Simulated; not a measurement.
BP (F-43m), PBEsol, rigid bands: band gap 1.11 eV, N_c = 4.07e19 cm⁻³ and N_v = 3.85e19 cm⁻³ at 300 K, conductivity masses of 0.329 mₑ (electrons) and 0.386 mₑ (holes). Take k_BT = 0.02585 eV.

Question: Find the intrinsic carrier density and the intrinsic Fermi level.

Answer: n_i = √(N_c N_v) exp(−E_g/2k_BT) = 3.96e19 × exp(−21.47) = 1.9e10 cm⁻³. The level lies (k_BT/2) ln(N_v/N_c) = -1 meV from mid-gap (positive towards the conduction band). Each 0.1 eV added to the gap lowers n_i by a factor of 6.9.

Question: A film of it is 2 nm thick. Estimate the confinement energies in an infinite well.

Answer: ħ²π²/(2m t²) = 0.376 eV·nm²/(m/mₑ × t²) gives 286 meV for electrons and 244 meV for holes, so the gap would widen to about 1.64 eV. Finite barriers and nonparabolic bands lower this, and with several valleys or bands the heaviest mass along the normal sets the lowest level, not this average.

Question: What thermal injection velocity √(2k_BT/πm) limits a ballistic channel?

Answer: 9.38e6 cm/s for electrons and 8.66e6 cm/s for holes, a ratio of √(m_h/m_e) = 1.08, for dilute carriers.

Rigid, parabolic bands with the computed gap; masses take one relaxation time for all states. Spin-orbit coupling is left out; where it splits the top of the valence band, N_v and the p-type Seebeck coefficient come out somewhat high without it.
